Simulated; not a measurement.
# GaAs (model structure, within 0.1 Å of P6₃/mmc, No. 194, 8 atoms in the cell; close to the NiAs type, not the zinc-blende phase of ordinary GaAs; relaxed at zero pressure): volume per atom by level of theory

No measured value is used here.

```
level (code)         value (Å³/atom)
-------------------  ---------------
PBE                   19.80
PBEsol                18.83
PBE-D3(BJ)            18.95
```

The program's density-functional and Hartree–Fock values are scalar-relativistic unless marked +SOC, with PAW data made under PBE.

A model structure was made by putting elements into a prototype or built by hand; it is no filed structure, need not be a known phase, and can be a saddle point held by its symmetry.

The program is a code for electronic structure.
